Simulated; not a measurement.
Surface energy of the (10-11) surface of hcp Lu in its 1x1 cell, outermost plane spacing 0.44 Å in the ideal cut, worked from total energies, which count from the potentials' own zero.

Calculation: RPBE, at the PBE geometry (plane waves to 420 eV, PAW).

Model: 10-atom slab, 11.1 Å thick at the start, 11x6x1 mesh, Fermi-Dirac 0.1 eV, dipole correction, single point; on the structure that PBE left under its start's symmetry; no spin, no spin-orbit, no U.

```json
[
 {"quantity": "slab, Lu10", "value": "-147444.5376 eV"},
 {"quantity": "bulk cell, Lu2, on the slab's in-plane mesh", "value": "-29489.4681 eV"},
 {"quantity": "area of one face", "value": "21.921 Å²"}
]
```

What surface energy follows, as the mean over the slab's two faces?

the slab holds N = 5 bulk cells, so E(slab) − N·E(bulk) = 2.803 eV. Divided by 2A = 43.84 Å² this is 63.9 meV/Å², and with 1 eV/Å² = 16.02 J/m², γ = 1.02 J/m².
